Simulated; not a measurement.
# GaAs (model structure, within 0.1 Å of P6₄22, No. 181, 6 atoms in the cell): properties by level of theory

| level (code) | cohesive energy (eV/atom) | band gap (eV) |
|---|---|---|
| LDA | 3.87 | 0.00 |
| PBEsol | 3.39 | 0.00 |
| r²SCAN | 3.09 | 0.03 |
| r²SCAN+rVV10 | 3.28 | 0.04 |

Computed values are for a static lattice. Spin–orbit coupling is included only where a level's name says +SOC; with heavier elements it mostly lowers gaps and can invert bands. A gap of zero means that the bands touch or overlap; how far they overlap is not shown.  Band gaps under LDA and PBEsol are at the PBEsol cell, those under r²SCAN and r²SCAN+rVV10 at each level's own relaxed cell. Cohesive energies are at each level's own relaxed cell. Cutoffs differ between the levels. The program's density-functional and Hartree–Fock values are scalar-relativistic unless marked +SOC, with PAW data made under PBE.

The program's density-functional and Hartree–Fock values are scalar-relativistic unless marked +SOC, with PAW data made under PBE.

Unless a cell is named, each level is at its own relaxed cell (LDA 19.90, PBEsol 20.47, r²SCAN 20.70, r²SCAN+rVV10 20.46 Å³/atom).

Free atoms are spin-polarised, in the lowest state found; at levels without +SOC their spin–orbit coupling is left out.

The computed numbers hold no vibrational or temperature effects.

A model structure was made by putting elements into a prototype or built by hand; it is no filed structure, need not be a known phase, and can be a saddle point held by its symmetry.

The program is a first-principles code.
